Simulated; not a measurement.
**A computed series for LiOsO3: pressure series**

Start from LiOsO3 (space group R3c, No. 161; a cell from a computed database, its experimental status unchecked).

LiOsO3 is taken in the trigonal space group R3c, hexagonal axes (No. 161), Pearson symbol hR10. Lattice parameters: a = b = 5.030 Å, c = 13.219 Å, α = β = 90.00°, γ = 120.00°. Li on 6a is surrounded by 3 O at 1.926 Å and 3 O at 2.327 Å. Os on 6a is coordinated by 6 O at 1.929–1.944 Å (octahedral). O on 18b is surrounded by 1 Li at 1.926 Å and 1 Li at 2.327 Å and 2 Os at 1.929–1.944 Å. (Neighbours: up to the widest gap in distance over summed covalent radii, below 1.35, at either atom; cation-cation and far metal-metal contacts left out.)
(The calculation used a cell of 10 atoms; values per cell refer to that cell.)

Cell and atoms are relaxed at each pressure.

Method: PBEsol (PAW, no SOC).

```csv
pressure (GPa),volume per atom (Å³/atom)
-2,9.769
-1,9.710
0,9.653
0.3,9.638
0.7,?
3,9.490
5,9.387
7.5,9.266
10,9.151
```

Problem. Fit the third-order Birch–Murnaghan form P(V) = (3B₀/2)[(V₀/V)^(7/3) − (V₀/V)^(5/3)]·[1 + (3/4)(B₀′ − 4)((V₀/V)^(2/3) − 1)] (squares taken in P) to the rows shown and predict the withheld row.

Solution. Least squares on the printed values gives V₀ = 9.653 Å³/atom, B₀ = 171 GPa, B₀′ = 3.4; this predicts 9.614 Å³/atom, and the run gives 9.615 Å³/atom, in agreement.

Spin-orbit coupling, missing from the scalar runs, can matter with Os. Load acts through the strain it causes; cell and atoms are relaxed under it. Stability against distortions was not tested. Competing high-pressure phases were not computed. Seeded moments were not kept for the base. No Hubbard U is applied, and correlation can decide whether such a compound is a metal. All final runs are without spin polarisation.
